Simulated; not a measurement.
Most stable of the computed structures of the (111)B surface of zinc-blende InAs (As plane on top) against the chemical potentials. Δμ(H) counts from half an H2 molecule at 0 K; Δμ(In) runs from -0.48 eV (As-rich) to 0 (In-rich), a span set by the bulk's formation energy. Candidates: 2x2 In adatom at T1; relaxed from the ideal As-terminated 1x1 (like top atoms buckled by 0.7 Å) [spin, 3.0 μB a cell]; 2x2 with 2 H on 4 top atoms [spin start, no net moment]; In trimer, 2x2 (named for its start: on relaxing, the trimer came apart into three separate In adatoms, each above an In atom of the layer below the top As); H on every top atom [spin start, no net moment]; 2x2 with 1 H on 4 top atoms [spin, 1.5 μB a cell]; 2x2 In adatom at T4; As trimer, 2x2; 2x2 As vacancy; 2x2 As adatom at T1; 2x2 with 3 H on 4 top atoms; 2x2 cell from a buckled start [spin, 1.0 μB a cell]; 2x2 As adatom at H3; 2x2 In adatom at H3; 2x2 As adatom at T4 (3 As–As bonds formed). Reservoirs: In: tetragonal indium, As: rhombohedral As. These are constructed structures in small cells; real faces may alloy, dewet or reconstruct in larger ones, and not all known structures of the face are among them. Slabs of about 15 Å with all that they carry, Fermi-Dirac smearing of 0.025 eV. Bottom of the slabs: H caps. Relaxed from the named starts with such symmetry as they have, on meshes of like density; energies extrapolated to zero smearing; no spin-orbit coupling, no U. Spin-polarised runs, if any, are marked in brackets, and their order is one that fits the cell; the others ran without spin.

Computed with PBE (plane waves to 420 eV, PAW).

```csv
Δμ(H) (eV),Δμ(In) = -0.48 eV,Δμ(In) = -0.36 eV,Δμ(In) = -0.24 eV,Δμ(In) = -0.12 eV,Δμ(In) = 0.00 eV
-2.0,"As trimer, 2x2","As trimer, 2x2","As trimer, 2x2","In trimer, 2x2","In trimer, 2x2"
-1.5,"As trimer, 2x2","As trimer, 2x2",___,___,"In trimer, 2x2"
-1.0,___,"As trimer, 2x2","As trimer, 2x2","In trimer, 2x2","In trimer, 2x2"
-0.5,"As trimer, 2x2","As trimer, 2x2","As trimer, 2x2","In trimer, 2x2","In trimer, 2x2"
0.0,2x2 with 3 H on 4 top atoms,2x2 with 3 H on 4 top atoms,2x2 with 3 H on 4 top atoms,2x2 with 3 H on 4 top atoms,2x2 with 3 H on 4 top atoms
```

Q: Complete the blanks.

A: 
- -1.5, Δμ(In) = -0.24 eV: As trimer, 2x2
- -1.5, Δμ(In) = -0.12 eV: In trimer, 2x2
- -1.0, Δμ(In) = -0.48 eV: As trimer, 2x2
